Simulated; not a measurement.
**A computed series for TaSi2: point defects**

Consider an 18-atom supercell of TaSi2 (space group P6_222, No. 180; a = 4.7597 Å, c = 6.5615 Å) at its relaxed geometry.

One neutral defect a cell, atoms relaxed at fixed cell.

Calculations: plane-wave PAW DFT at the PBEsol level (unnamed code 420 eV), no spin-orbit coupling, earlier PAW set.

| case | largest displacement of a host atom from its site in the perfect cell | pressure |
|---|---|---|
| perfect supercell | – | 0.0 GPa |
| Ta vacancy | 0.15 Å | -3.2 GPa |
| Ta on a Si site (antisite) | 0.12 Å | 6.3 GPa |
| W on a Ta site | 0.02 Å | -2.3 GPa |
| Si interstitial (started 1.71 Å from the nearest host atom) | 0.66 Å | 14.7 GPa |
| Si vacancy, unshaken start | 0.13 Å | -1.5 GPa |

In so small a cell the defect repeats every few ångströms: this is an ordered compound, not a dilute defect. The Si vacancy started with the host atoms on their perfect sites, in a cell that has no symmetry left (P1); the other defects started slightly shaken. All final runs are without spin polarisation. An odd electron count without spin: Ta5Si12, Ta7Si11 and Ta5WSi12.
